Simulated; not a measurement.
Here is the system:

```xyz
2
Lattice="-0.0083 1.7688 1.7790 1.7688 -0.0083 1.7790 1.7605 1.7605 0.0000" Properties=species:S:1:pos:R:3 pbc="T T T"
C      0.0000     0.0000    -0.0005
C      0.8803     0.8803     0.8900
```

These are PBE, rigid bands (plane waves, PAW, scalar-relativistic) values and carry that method's errors. Condition of this run: uniaxial stress along [110] of 11 GPa (compression positive) (the target of the relaxation). How the cell was made: cell and atoms relaxed with PBEsol, then loaded as said.

Q: What conductivity effective mass do dilute electrons have at 300 K?

A: 0.50 (x), 0.50 (y), 0.30 (z) mₑ.

Q: What conductivity effective mass do dilute holes have at 300 K?

A: 0.51 (x), 0.51 (y), 0.40 (z) mₑ, from the diagonal elements of the conductivity tensor. Its xy element is large too, so the holes aren't isotropic in the xy plane: they are lighter along the stress axis [110] and heavier along [1-10].

Q: And the band gap?

A: 4.08 eV at this level; semilocal functionals usually fall short of the measured gap.

Rigid bands, one relaxation time for all states, no polarons. Spin-orbit coupling is left out. Geometry: cell and atoms relaxed with PBEsol.
